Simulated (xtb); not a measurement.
xtb 6.7.1, GFN2-xTB: Ti(OMe)4 triplet (C[O][Ti]([O]C)([O]C)[O]C), charge 0, multiplicity 3, 21 atoms. The geometry is a generated start, not checked to be a minimum at this level.

* **method**: GFN2-xTB
* **--acc**: 1 (default)
* **--etemp (K)**: 300 (default)
* **detailed input (--input)**: none: ANC optimiser, Lindh (1995) Hessian, microcycle=20, maxdispl=1.0, hlow=0.01 (default)
* **basis functions**: 54
* **valence electrons**: 56

```xyz
21

Ti     0.4126    -0.0100     0.1985
O     -1.3029     0.2082     0.4080
C     -1.8639     0.6165     1.6183
H     -1.3952     1.5544     1.9656
H     -2.9418     0.7899     1.4784
H     -1.7277    -0.1597     2.3908
O      0.5974    -0.7883    -1.3319
C     -0.2527    -0.7519    -2.4318
H     -0.2372     0.2437    -2.9094
H      0.0734    -1.4960    -3.1748
H     -1.2884    -0.9839    -2.1258
O      1.0469    -0.9697     1.4916
C      1.1057    -2.3586     1.4813
H      1.6438    -2.7220     0.5890
H      1.6353    -2.7128     2.3787
H      0.0874    -2.7861     1.4867
O      1.1525     1.5654     0.2579
C      0.8697     2.4949    -0.7400
H     -0.2249     2.6321    -0.8424
H      1.3239     3.4645    -0.4780
H      1.2863     2.1693    -1.7105
```

Charge 0 and multiplicity 3 are set for this test and not shown to be the ground state. GFN-xTB has no spin term: --uhf 2 sets the occupations alone.

The structure is relaxed from this start with --opt LEVEL for the levels crude, sloppy, loose, lax, normal, tight, vtight, extreme, once each. Up to the end of the extreme run atoms move by at most 0.99 Å along an axis.

Problem. Choose the cheapest level whose final energy lies within 1 meV of that of extreme.

Solution. normal: 28 cycles against 43, ending 0.14 meV above.

```tsv
level	cycles	energy above the extreme run (meV)	gradient norm (eV/Å)
crude	5	180	0.32
sloppy	18	4.8	0.21
loose	19	3.8	0.17
lax	22	1.8	0.095
normal	28	0.14	0.021
tight	30	0.064	0.010
vtight	36	under 0.01	0.0044
extreme	43	—	0.0014
```
